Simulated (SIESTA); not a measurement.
SIESTA run on MgO (I4mm, 2 atoms in the cell): self-consistent single point.

Level of theory: GGA PBE, numerical atomic orbitals DZP, PseudoDojo PBE standard norm-conserving potentials (rewritten from UPF to PSML) in SIESTA.

```xyz
2
Lattice="0.0000 2.0987 2.0987 2.0987 0.0000 2.0987 2.0987 2.0987 0.0000" Properties=species:S:1:pos:R:3 pbc="T T T"
Mg     0.0000     0.0000     0.0500
O      2.0987     2.0987     2.0987
```

Reference input (self-consistent single point, DFT, GGA PBE, numerical atomic orbitals DZP, PseudoDojo PBE standard norm-conserving potentials (rewritten from UPF to PSML)): XC.functional = GGA; XC.authors = PBE; potentials = PseudoDojo PBE standard; PAO.BasisSize = DZP; PAO.EnergyShift = 0.01 Ry; MeshCutoff = 350 Ry; kgrid.MonkhorstPack = 7 7 7; OccupationFunction = FD; ElectronicTemperature = 0.02 eV; MaxSCFIterations = 150; SCF.Mixer.Method = Broyden; SCF.Mixer.Weight = 0.2. This run's input differs from it in these lines:

```diff
@@ -28,5 +28,5 @@
 %block kgrid.MonkhorstPack
-    7   0   0  0.0
-    0   7   0  0.0
-    0   0   7  0.0
+    6   0   0  0.5
+    0   6   0  0.5
+    0   0   6  0.5
 %endblock kgrid.MonkhorstPack
```

Output, abridged:

```
        iscf     Eharris(eV)        E_KS(eV)     FreeEng(eV)     dDmax    Ef(eV) dHmax(eV)
   scf:    1    -2059.942995    -2066.910670    -2066.910670  1.270760 -6.283100  7.267607
   scf:    2    -2068.706464    -2067.916289    -2067.916289  0.163161 -6.853838  3.497953
   scf:    3    -2068.327867    -2068.228759    -2068.228759  0.175319 -4.658898  1.349677
   scf:    4    -2068.238123    -2068.235194    -2068.235194  0.030608 -5.299662  0.201952
   scf:    5    -2068.236453    -2068.236173    -2068.236173  0.014582 -5.387769  0.010669
   [... 4 lines left out ...]
   scf:   10    -2068.236183    -2068.236183    -2068.236183  0.000237 -5.384488  0.000530
   scf:   11    -2068.236183    -2068.236183    -2068.236183  0.000027 -5.384358  0.000265
   scf:   12    -2068.236183    -2068.236183    -2068.236183  0.000011 -5.384332  0.000189
   scf:   13    -2068.236183    -2068.236183    -2068.236183  0.000007 -5.384292  0.000143
SCF Convergence by DM+H criterion
max |DM_out - DM_in|         :     0.0000069348
max |H_out - H_in|      (eV) :     0.0001428047
SCF cycle converged after 13 iterations

Using DM_out to compute the final energy and forces

siesta: E_KS(eV) =            -2068.2362

siesta: E_KS - E_eggbox =     -2068.2362

siesta: Atomic forces (eV/Ang):
     1    0.000180    0.000180   -0.377381
     2   -0.000264   -0.000264    0.348458
   Tot   -0.000083   -0.000083   -0.028923
   Max    0.377381
   Res    0.209698    sqrt( Sum f_i^2 / 3N )
   Max    0.377381    constrained

Stress tensor Voigt[x,y,z,yz,xz,xy] (kbar):      -62.77      -62.77      -71.45       -0.59       -0.59       -0.59
(Free)E + p*V (eV/cell)    -2067.4785
Target enthalpy (eV/cell)    -2068.2362

siesta: Program's energy decomposition (eV):
siesta: FreeEng =     -2068.236183

   [... lines left out ...]
siesta: Cell volume =         18.487227 Ang**3
siesta:          65.66696051         44.21537911  kBar
   [... lines left out ...]
               2s      2s      2py     2pz     2px     2py     2pz     2px
               3Pdxy   3Pdyz   3Pdz2   3Pdxz   3Pdx2-y2
   2  6.954   1.680   0.024   2.134   2.134   2.134  -0.390  -0.390  -0.390
              0.003   0.003   0.005   0.003   0.005

mulliken: Qtot =       16.000

Mulliken Atomic Populations:
Atom #   charge [q] valence [e]  Species
     1     0.954259    9.045741  Mg
     2    -0.954259    6.954259  O
 Total     0.000000
```

The run converged in 13 iterations. Against the reference run the free energy stays essentially unchanged (within 1 meV/atom), the pressure stays at 6.57 GPa, the largest force moves little (0.378 to 0.377 eV/Å) and the gap on the mesh goes from 4.721 to 5.240 eV.

The starting cell has typed, rounded lattice constants, without a prior relaxation at this level. Its lattice was rescaled by up to half a per cent. One atom was moved a little off its site on purpose. Values carry the incompleteness of an atom-centred basis. Another mesh or the band path of this cell gives a smaller gap, so this value is not converged in the mesh.
